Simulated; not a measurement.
**Several settings converged on the (111) slab of BaF2 (cut from a parent of space group no. 225; 9 atoms in the cell)**

```
CELL_PARAMETERS angstrom
      4.37091     0.00000     0.00000
      2.18546     3.78532     0.00000
      0.00000     0.00000    22.92211
ATOMIC_POSITIONS crystal
  Ba 0.00000 0.00000 0.34431
  Ba 0.33333 0.33333 0.50000
  Ba 0.66667 0.66667 0.65570
  F  0.66667 0.66667 0.30538
  F  0.33333 0.33333 0.38323
  F  0.00000 0.00000 0.46108
  F  0.66667 0.66667 0.53892
  F  0.33333 0.33333 0.61677
  F  0.00000 0.00000 0.69462
```

Base method: PBE (plane waves, PAW).

Base settings: basis.ecutwfc = 30.9 Ry; kpoints.mp_grid.grid = 6 6 1; hamiltonian.xc = pbe; hamiltonian.pseudopotentials = {kind: paw} (the program's default PAW files); scf.occupations.method = fermi_dirac; scf.occupations.width = 0.0007 Ry.

The count of work is k-points × plane waves × bands × iterations; it is no time. 

**The k-point mesh**

Only quantities that move along the ladder and can be compared are tabulated.

| kpoints.mp_grid.grid | free energy less the last step's (meV/atom) | largest difference of a force vector from the last step's (eV/Å) | gap on the mesh (eV) | count of work / last |
|---|---|---|---|---|
| 2 2 1 | 9.63 | 0.049 | 6.289 | 0.059 |
| 3 3 1 | 0.19 | 0.001 | 6.300 | 0.089 |
| 4 4 1 | -0.03 | 0.000 | 6.298 | 0.12 |
| 5 5 1 | 0.01 | 0.000 | 6.282 | 0.15 |
| 6 6 1 | 0.02 | 0.000 | 6.288 | 0.21 |
| 8 8 1 | 0.00 | 0.000 | 6.286 | 0.33 |
| 9 9 1 | 0.01 | 0.000 | 6.285 | 0.36 |
| 10 10 1 | 0.01 | 0.000 | 6.282 | 0.41 |
| 12 12 1 | 0.00 | 0.000 | 6.284 | 0.56 |
| 14 14 1 | 0.00 | 0.000 | 6.284 | 0.80 |
| 16 16 1 | 0.00 | 0.000 | 6.283 | 1.0 |

Coarsest kpoints.mp_grid.grid that holds the forces within 0.01 eV/Å of the last step, with all finer ones: 3 3 1, at 0.089 of the last step's count of work; the step before is off by 0.049 eV/Å.

Coarsest kpoints.mp_grid.grid that holds the free energy within 2 meV/atom of the last step, with all finer ones: 3 3 1, at 0.089 of the last step's count of work; the step before is off by 9.6 meV/atom.

The gap on the mesh jumps up and down from mesh to mesh; it is no smooth measure of convergence.

**The depth of the slab**

On a (111) slab of BaF2 (cut from a parent of space group no. 225; 3 atoms in the cell), and deeper slabs.

Surface energy = (E_slab − N e_bulk)/2A, with e_bulk from the bulk crystal on its finest mesh (195 k-points); errors per atom of slab and bulk, whose meshes differ, grow with N.

The mesh stays at the base's, so the ladder's end is converged at best in this setting alone.

Only quantities that move along the ladder and can be compared are tabulated.

| atoms | unrelaxed surface energy (J/m²) | gap on the mesh (eV) | count of work / last |
|---|---|---|---|
| 3 | 0.288 | 5.848 | 0.052 |
| 6 | 0.261 | 6.233 | 0.14 |
| 9 | 0.261 | 6.288 | 0.24 |
| 12 | 0.261 | 6.315 | 0.37 |
| 15 | 0.261 | 6.329 | 0.52 |
| 18 | 0.261 | 6.339 | 0.62 |
| 21 | 0.262 | 6.345 | 0.80 |
| 24 | 0.262 | 6.349 | 1.0 |

Smallest size that holds the unrelaxed surface energy within 0.01 J/m² of the last step, with all finer ones: 6, at 0.14 of the last step's count of work; the step before is off by 0.026 J/m².

Smallest size that holds the gap on the mesh within 0.05 eV of the last step, with all finer ones: 12, at 0.37 of the last step's count of work; the step before is off by 0.061 eV.

On the base run: the starting cell has typed, rounded lattice constants, without a prior relaxation at this level. The slab is cut from that crystal, and its faces are unrelaxed. Its lattice was rescaled by up to half a per cent. Spin polarisation is off, as suits a stoichiometric closed-shell slab with a wide gap; a gap of a slab can lie between surface states.

Keys are those of the program.
